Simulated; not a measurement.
Start from ZrS$_{2}$ in the CdI2 type structure (space group P-3m1, No. 164; a = 3.578 Å, c = 5.540 Å; layered, stacked along the Cartesian z axis). Axes: x lies along a and z along c of the hexagonal cell.

Method: PBEsol-D3(BJ) (PAW, no SOC).

For the base:

| Quantity | Result |
|---|---|
| Valence-band top at Γ | 0.00, -0.35, -0.35 eV |
| Hole mass | 0.17 mₑ along c, 2.1 mₑ across (at Γ) |

Modification: uniaxial strain ε_zz = −2.00 %, all other strain components held at zero; the atoms relax in the strained cell.

Problem. Estimate the effect on the energy relative to the base, valence-band top at Γ and hole mass.

Solution. The energy increases by 2.0 meV/atom; the valence-band top at Γ (three highest levels, from the VBM) becomes 0.00, -0.49, -0.49 eV (base: 0.00, -0.35, -0.35 eV); the hole mass goes from 0.17 mₑ along c, 2.1 mₑ across (at Γ) to 0.17 mₑ along z, 1.2 mₑ across (at Γ).

The levels and masses belong to the bands next to the band gap. Masses are band curvatures over ±0.01 Å⁻¹ around the edge. No phonon test of stability was made.
